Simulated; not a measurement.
The reference is NaCl in the rock salt structure (space group Fm-3m, No. 225).

```yaml
crystal:
  lattice:
    - [0.00000, 2.84777, 2.84777]
    - [2.84777, 0.00000, 2.84777]
    - [2.84777, 2.84777, 0.00000]
  atoms:
    - { symbol: Na, position: [0.00000, 0.00000, 0.00000] }
    - { symbol: Cl, position: [0.50000, 0.50000, 0.50000] }
```

Cartesian axes are those of the cell as printed.

All numbers come from an electronic-structure code, PBE, PAW, cutoff 420 eV, no spin-orbit coupling.

For the base:

```
Property                             Value
---------------------  -------------------
Valence-band top at Γ  0.00, 0.00, 0.00 eV
Volume per atom                   23.09 Å³
```

Perturbation: tensile biaxial strain of 1.67 % in the plane normal to [111], as in epitaxy on a mismatched substrate; the out-of-plane cell vector and the atoms relax.

Task: Predict the new valence-band top at Γ.

Result: The valence-band top at Γ (three highest levels, from the VBM) becomes 0.00, -0.10, -0.10 eV (base: 0.00, 0.00, 0.00 eV).

Task: Estimate the effect on the volume per atom.

Result: The volume per atom goes up by 0.473 Å³, from 23.09 Å³ to 23.57 Å³.

The levels and masses belong to the bands next to the band gap. Stability against distortions was not tested.
